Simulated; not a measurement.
Worked calculations on one periodic cell of amorphous Al28O43Mg: Al28O43Mg, 72 atoms, volume 786.7 Å³, made by a melt-quench on the CHGNet potential and relaxed with DFT. O atoms were pushed apart under 1.9 Å during the dynamics, to hinder bonds among them. It is a model cell: composition and starting density were chosen by hand, and all elements were melted together. Cycles of charging were run to anneal it. Level of theory: PBE, scalar-relativistic without spin-orbit coupling (plane waves to 420 eV, PAW). Sampling: a 2×2×2 Γ-centred mesh; Fermi-Dirac width 0.02 eV; no spin polarisation. Its volume was held where the quench left it, its shape was held as a cube, and it stands at a mean pressure of 0.3 GPa with stress components up to 2.8 GPa; the relaxation ran on the zone centre alone. Its density went from a set 3.10 to 3.10 g/cm³. The cell is small and was quenched far faster than a real film, so it is one sample of the glass.

Problem. Count formal charges (Al +3, O -2, Mg +2). What does the count lead one to expect at the Fermi level, and what does the calculation give?

Solution. 28 × (+3) + 43 × (-2) + 1 × (+2) = 0. The charges balance, so the anion-derived valence states can be full and a gap can open. On this mesh the highest filled and lowest empty level lie 3.23 eV apart; localised defect or tail levels set that (at the zone centre the more localised edge state sits most on one O atom with neighbours Al 1.73 Å, Al 1.74 Å), and the nearest spread-out levels lie 3.9 eV apart.

Four energies for an added electron at PBE on the zone centre alone (charged cells in a uniform background, spin-polarised): neutral at the neutral geometry -41468.163 eV; charged at the neutral geometry -41459.536 eV; charged and relaxed -41459.558 eV; neutral at the charged geometry -41468.139 eV.

Problem. Find the two relaxation energies and their sum, the reorganisation energy.

Solution. On charging: -41459.536 − (-41459.558) = 0.022 eV. On discharging: -41468.139 − (-41468.163) = 0.024 eV. The sum is 0.046 eV. The carrier's level spreads over 61 of the 72 atoms' worth, more than a fifth of the atoms or a third of the atoms of its main element (six at least), and the sum is small, so it counts as a band carrier, whose relaxation energy shrinks as the cell grows. PBE's self-interaction favours spread-out carriers, so a hybrid can localise more.

Four energies for a hole at PBE on the zone centre alone (charged cells in a uniform background, spin-polarised): neutral at the neutral geometry -41468.163 eV; charged at the neutral geometry -41473.364 eV; charged and relaxed -41473.565 eV; neutral at the charged geometry -41467.792 eV.

Problem. Find the two relaxation energies and their sum, the reorganisation energy.

Solution. On charging: -41473.364 − (-41473.565) = 0.201 eV. On discharging: -41467.792 − (-41468.163) = 0.371 eV. The sum is 0.572 eV. The carrier's level spreads over 6 of the 72 atoms' worth, so it counts as localised, most on one O atom with neighbours Al 1.92 Å, Al 2.06 Å, Mg 2.13 Å, Al 2.15 Å (neutral geometry). The values are uncorrected: the image energy of a point charge in this cell, 2.84 × 14.40 / (2 × 9.2) = 2.2 eV before screening, is screened by electrons alone at the fixed geometry and by ions too after relaxing, and the carrier can be spread before it relaxes, so each term can be off by up to that value times 1/ε∞, some tenths of an eV. PBE's self-interaction favours spread-out carriers, so a hybrid can localise more.
